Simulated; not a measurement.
**Gd: magnetic orders**

The reference is Gd in the hcp (Mg type) structure (space group P6_3/mmc, No. 194; a = 3.648 Å, c = 5.834 Å; ferromagnetic).

Each order is relaxed in cell and atoms; arrows give the starting signs on the magnetic atoms.

All numbers come from PBE (plane waves to 420 eV, PAW, no spin-orbit coupling), earlier PAW set.

Candidates:
(a) non-magnetic
(b) ↑↓↑↓ start, q = (0, 1/2, 0), 4 atoms
(c) ↑↓ start, q = (0, 0, 0), 2 atoms

Base values:

- Volume per atom = 33.62 Å³

Q: Order them by volume per atom, highest first.

A: (b) ↑↓↑↓ start, q = (0, 1/2, 0), 4 atoms (33.08 Å³), (c) ↑↓ start, q = (0, 0, 0), 2 atoms (32.91 Å³), (a) non-magnetic (27.70 Å³)

Other magnetic orders, which the real material may have, were not ruled out. The state of the 4f shell was not checked for lower solutions. Whether these cells are dynamically stable was not tested. Spin-polarised in the final run: base, ↑↓↑↓ start, q = (0, 1/2, 0), 4 atoms and ↑↓ start, q = (0, 0, 0), 2 atoms; the other runs are not.

The program is a code for electronic structure.
